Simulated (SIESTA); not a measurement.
## Several settings converged on Zn (P-3m1, 2 atoms in the cell)

```
Zn
1.0
    1.33665    -2.31515     0.00000
    1.33665     2.31515     0.00000
    0.00000     0.00000     4.97475
Zn
2
Cartesian
  1.33665   0.77172   1.29369
  1.33665  -0.77172   3.73106
```

Base method: GGA PBE, numerical atomic orbitals TZP, PseudoDojo PBE standard norm-conserving potentials (rewritten from UPF to PSML) in SIESTA 5.4.2.

Base settings: XC.functional = GGA; XC.authors = PBE; potentials = PseudoDojo PBE standard; PAO.BasisSize = TZP; PAO.EnergyShift = 0.01 Ry; MeshCutoff = 300 Ry; kgrid.MonkhorstPack = 8 8 4; OccupationFunction = MP; OccupationMPOrder = 0; ElectronicTemperature = 100 meV.

**The width of Fermi-Dirac smearing**

In this ladder: kgrid.MonkhorstPack = 13 13 7; OccupationFunction = FD; OccupationMPOrder = default.

Narrow widths need finer meshes than wide ones, so the last steps can hold mesh noise.

Only quantities that move along the ladder and can be compared are tabulated; pressure and forces are left out, as mesh noise rules them at narrow widths.

| ElectronicTemperature | free energy less the last step's (meV/atom) |
|---|---|
| 1000 meV | -438.69 |
| 500 meV | -93.33 |
| 300 meV | -28.44 |
| 200 meV | -11.11 |
| 100 meV | -2.30 |
| 50 meV | 0.00 |

Widest ElectronicTemperature that holds the free energy within 5 meV/atom of the last step, with all finer ones: 100 meV; the step before is off by 11 meV/atom.

**The width of Methfessel-Paxton smearing**

In this ladder: kgrid.MonkhorstPack = 13 13 7; OccupationMPOrder = 1.

Narrow widths need finer meshes than wide ones, so the last steps can hold mesh noise.

Only quantities that move along the ladder and can be compared are tabulated; pressure and forces are left out, as mesh noise rules them at narrow widths.

| ElectronicTemperature | free energy less the last step's (meV/atom) |
|---|---|
| 1000 meV | 8.38 |
| 500 meV | 0.67 |
| 300 meV | -0.33 |
| 200 meV | -0.25 |
| 100 meV | -0.05 |
| 50 meV | 0.00 |

Widest ElectronicTemperature that holds the free energy within 0.5 meV/atom of the last step, with all finer ones: 300 meV; the step before is off by 0.67 meV/atom.

On the base run: the starting cell has typed, rounded lattice constants, without a prior relaxation at this level. Its lattice was rescaled by up to half a per cent. One atom was moved a little off its site on purpose. Values carry the incompleteness of an atom-centred basis. In the base run, with a pressure of about -19 GPa the cell is away from its equilibrium volume at this level.

Left out of this page: 4 runs of the series outside the window shown, repeating another row's setting, or not comparable.
